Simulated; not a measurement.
**TaAs under a change: biaxial strain +0.81 %, plane normal [001], relaxed out of plane**

Base system: TaAs (space group I4_1md, No. 109; a = 3.4291 Å, c = 11.5828 Å; relaxed with 0.1 eV smearing). Axes: x, y, z lie along a, b, c of the conventional cell.

Perturbation: tensile biaxial strain of 0.81 % in the plane normal to [001], as in epitaxy on a mismatched substrate; the out-of-plane cell vector and the atoms relax.

The values are results of PBEsol/PAW, spin-orbit coupling left out, earlier PAW set, not measurements. Settings: 24×24×24 k-points, 0.1 eV Fermi–Dirac smearing.

```csv
quantity,base,changed,shift
shortest interatomic distance,2.594 Å,2.598 Å,+0.004 Å
energy relative to the base (free energy F),0 meV/atom,+2.4 meV/atom,+2.4 meV/atom
"pressure (mean of the normal stresses, compression positive)",0.0 GPa,-1.8 GPa,-1.8 GPa
band gap,zero,zero,–
out-of-plane strain,–,-0.79 %,–
ratio −ε⊥/ε∥,–,0.98,–
mean in-plane stress (compression positive),–,-2.8 GPa,–
```

Final structure (turned so that z lies along the plane normal):

```
CELL_PARAMETERS angstrom
      3.45684     0.00000     0.00000
      0.00000     3.45684     0.00000
      1.72842    -1.72842     5.74539
ATOMIC_POSITIONS crystal
  Ta 0.00140 0.99860 0.99721
  Ta 0.25140 0.24860 0.49721
  As 0.58260 0.41740 0.83479
  As 0.83260 0.66740 0.33479
```

With Ta present, leaving out spin-orbit coupling can change the band edges. No phonon test of stability was made. The final runs are not spin-polarised. TaAs is a Weyl semimetal, so the zero gap is a property of the material; the Weyl points themselves need spin-orbit coupling.
